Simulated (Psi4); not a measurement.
Psi4 1.11, PBE0/def2-svp: Mo(S)2(F)2 ([F][Mo]([F])(=[S])=[S]), 5 atoms. The geometry is a generated start, not checked to be a minimum at this level.

```
Item                                                       Value
-------------------------------  -------------------------------
task                                                    gradient
method                                                      pbe0
basis                                                   def2-svp
memory                                                      7 GB
scf_type                                            df (default)
guess                             auto, which took SAD (default)
diis_max_vecs                                       10 (default)
scf_initial_accelerator                          adiis (default)
e_convergence                                    1e-08 (default)
d_convergence                                    1e-08 (default)
effective core potentials        those of the basis set, past Kr
basis functions (reference run)                               95
grid points (reference run)                               924915
```

```xyz
5

Mo    -0.1874     0.0415     0.0041
S      1.2183     0.4537    -1.5625
S      0.9417    -0.9717     1.5196
F     -1.3376    -1.1430    -0.6505
F     -0.6350     1.6195     0.6892
```
Charge 0, spin multiplicity 1.

The reference run has dft_radial_points = 200, dft_spherical_points = 974, dft_pruning_scheme = none (default); it is not itself proven converged. One run each, on a shared machine, so no times are given.

Settings tried, all else as in the reference:
- dft_radial_points = 99, dft_spherical_points = 590
- dft_radial_points = 99, dft_spherical_points = 590, dft_pruning_scheme = treutler
- dft_radial_points = 25, dft_spherical_points = 50
- dft_radial_points = 75 (default), dft_spherical_points = 302 (default), dft_pruning_scheme = treutler
- dft_radial_points = 75 (default), dft_spherical_points = 302 (default), dft_pruning_scheme = robust
- dft_radial_points = 99, dft_spherical_points = 590, dft_pruning_scheme = robust
- dft_radial_points = 150, dft_spherical_points = 770
- dft_radial_points = 75 (default), dft_spherical_points = 434
- dft_radial_points = 50, dft_spherical_points = 194
- dft_radial_points = 35, dft_spherical_points = 110
- dft_radial_points = 75 (default), dft_spherical_points = 302 (default)

Q: Sort the settings: which keep to the reference within 1.0 meV/atom in energy, 10 meV/Å in forces (largest component), and which don't?

A: Within it: dft_radial_points = 150, dft_spherical_points = 770; dft_radial_points = 99, dft_spherical_points = 590, dft_pruning_scheme = robust; dft_radial_points = 99, dft_spherical_points = 590; dft_radial_points = 99, dft_spherical_points = 590, dft_pruning_scheme = treutler. Outside: dft_radial_points = 75 (default), dft_spherical_points = 434; dft_radial_points = 75 (default), dft_spherical_points = 302 (default), dft_pruning_scheme = robust; dft_radial_points = 75 (default), dft_spherical_points = 302 (default); dft_radial_points = 75 (default), dft_spherical_points = 302 (default), dft_pruning_scheme = treutler; dft_radial_points = 50, dft_spherical_points = 194; dft_radial_points = 35, dft_spherical_points = 110; dft_radial_points = 25, dft_spherical_points = 50.

```
setting                                                                                                grid points  energy against the reference  difference in forces (largest component)
-----------------------------------------------------------------------------------------------------  -----------  ----------------------------  ----------------------------------------
the reference                                                                                               924915                             —                                         —
dft_radial_points = 150, dft_spherical_points = 770                                                         549652              −0.0070 meV/atom                                 2.6 meV/Å
dft_radial_points = 99, dft_spherical_points = 590, dft_pruning_scheme = robust                             212708               +0.058 meV/atom                                 5.3 meV/Å
dft_radial_points = 99, dft_spherical_points = 590                                                          280040               +0.058 meV/atom                                 5.3 meV/Å
dft_radial_points = 99, dft_spherical_points = 590, dft_pruning_scheme = treutler                           173444               +0.067 meV/atom                                 5.4 meV/Å
dft_radial_points = 75 (default), dft_spherical_points = 434                                                156366                −0.28 meV/atom                                  13 meV/Å
dft_radial_points = 75 (default), dft_spherical_points = 302 (default), dft_pruning_scheme = robust          81899                −0.14 meV/atom                                  16 meV/Å
dft_radial_points = 75 (default), dft_spherical_points = 302 (default)                                      108811                −0.14 meV/atom                                  16 meV/Å
dft_radial_points = 75 (default), dft_spherical_points = 302 (default), dft_pruning_scheme = treutler        70283                −0.13 meV/atom                                  16 meV/Å
dft_radial_points = 50, dft_spherical_points = 194                                                           47289                +0.74 meV/atom                                  42 meV/Å
dft_radial_points = 35, dft_spherical_points = 110                                                           18849                  −23 meV/atom                                 170 meV/Å
dft_radial_points = 25, dft_spherical_points = 50                                                             6118                 +150 meV/atom                                 540 meV/Å
```

Total energies are compared; such shifts often cancel in part in energy differences. The gradients leave out the derivatives of the grid weights. No test of the SCF solution's stability was run. The tolerance is a choice made for this comparison.
